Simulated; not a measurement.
Given:

```xyz
2
Lattice="0.0000 2.8274 2.9795 2.8274 0.0000 2.9795 2.8274 2.8274 0.0000" Properties=species:S:1:pos:R:3 pbc="T T T"
Se     4.2411     4.2411     4.4693
Zn     0.0000     0.0000     0.0000
```

No spin polarisation.

Computed with PBE, spin-orbit coupling left out. k-mesh 10×10×10 (Γ-centred); smearing 0.05 eV (Fermi–Dirac).

Problem. Estimate the band gap.

Solution. 1.03 eV.

Problem. What is the computed electron mass?

Solution. 0.090 mₑ along z, 0.084 mₑ across (at Γ).

Problem. Estimate the valence-band top at Γ (three highest levels, from the VBM).

Solution. 0.00, 0.00, -0.20 eV.

Problem. What gap character does the calculation give?

Solution. Direct at Γ.

Load acts through the strain it causes; cell and atoms are relaxed under it. Effective masses come from finite differences of ±0.01 Å⁻¹. Beyond what the load breaks, stability against distortions was not tested. The cell was made from ZnSe in the zinc blende structure (space group F-43m, No. 216) by this change: uniaxial stress, 2 GPa tension along z.
